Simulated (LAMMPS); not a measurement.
MD of CdTe (zinc blende) with 50 % of Te sites Se at zero pressure over temperature, 4096 atoms; each row names its start.

Model: classical MD, pair style sw, file CdTeZnSeHgS0.sw, run in LAMMPS.

```json
[
 {"T (K), start": "300, crystal", "state": "crystal; no diffusion seen in 30 ps", "volume": "30.8882 ± 0.0002 Å³/atom", "enthalpy": "-2.2581 ± 0.0001 eV/atom", "first peak of g(r), Cd-Te": "2.78 Å, height 15.3", "coordination number of Cd by Te": "2.00 (counted to 3.78 Å)", "D(Cd)": "-", "D(Se)": "-", "D(Te)": "-", "viscosity": "-"},
 {"T (K), start": "1000, crystal", "state": "crystal; no diffusion seen in 30 ps", "volume": "31.349 ± 0.001 Å³/atom", "enthalpy": "-2.0696 ± 0.0002 eV/atom", "first peak of g(r), Cd-Te": "2.79 Å, height 8.1", "coordination number of Cd by Te": "2.00 (counted to 3.78 Å)", "D(Cd)": "-", "D(Se)": "-", "D(Te)": "-", "viscosity": "-"},
 {"T (K), start": "1350, melt", "state": "liquid", "volume": "33.34 ± 0.02 Å³/atom", "enthalpy": "-1.625 ± 0.005 eV/atom", "first peak of g(r), Cd-Te": "2.88 Å, height 4.4", "coordination number of Cd by Te": "1.92 (counted to 3.82 Å)", "D(Cd)": "-", "D(Se)": "-", "D(Te)": "-", "viscosity": "-"},
 {"T (K), start": "1640, melt", "state": "liquid", "volume": "34.53 ± 0.04 Å³/atom", "enthalpy": "-1.431 ± 0.002 eV/atom", "first peak of g(r), Cd-Te": "2.93 Å, height 3.6", "coordination number of Cd by Te": "1.91 (counted to 3.86 Å)", "D(Cd)": "(3.8 ± 0.1) × 10^-5 cm²/s", "D(Se)": "(2.97 ± 0.07) × 10^-5 cm²/s", "D(Te)": "(4.04 ± 0.09) × 10^-5 cm²/s", "viscosity": "2.1 ± 0.5 mPa s"},
 {"T (K), start": "1990, melt", "state": "liquid", "volume": "36.85 ± 0.05 Å³/atom", "enthalpy": "-1.2458 ± 0.0007 eV/atom", "first peak of g(r), Cd-Te": "2.95 Å, height 3.2", "coordination number of Cd by Te": "1.89 (counted to 3.94 Å)", "D(Cd)": "(1.02 ± 0.02) × 10^-4 cm²/s", "D(Se)": "(8.9 ± 0.2) × 10^-5 cm²/s", "D(Te)": "(1.04 ± 0.02) × 10^-4 cm²/s", "viscosity": "1.2 ± 0.1 mPa s"}
]
```

Caution (rows 300, crystal; 1000, crystal): the random arrangement on this lattice is imposed, and need not be a phase that exists in equilibrium.

Caution (rows 1000, crystal; 1350, melt; 1640, melt; 1990, melt): a run this short can hold a crystal over, or a liquid under, the potential's own melting point, which these runs don't give.

Caution (rows 1350, melt; 1640, melt): enthalpy drifts during the constant-pressure average: a transition or slow ageing; fluctuation values are void.

Caution (rows 1350, melt; 1640, melt; 1990, melt): the real material is an alloy of CdTe and CdSe, which in general melts over a range of temperatures, not at one point, and loses its more volatile elements when open.

States go by the mean squared displacement: a species diffuses where it passes 1.5 Å², still rises and gives D over 1e-6 cm²/s; a crystal has left its structure where atoms lie 0.35 Å off their sites on average or a cubic box changes its shape by 3 %, or the axial ratios of another lie 8 % off the starting cell's, which the potential's own relaxation can also do.

Errors of D are the spread over four groups of atoms in one short run; a floor of about 5 %, a picked value, is safer.

Errors shown are sampling errors alone. A dash in the row of a liquid means that no value is given, not that its atoms don't diffuse.
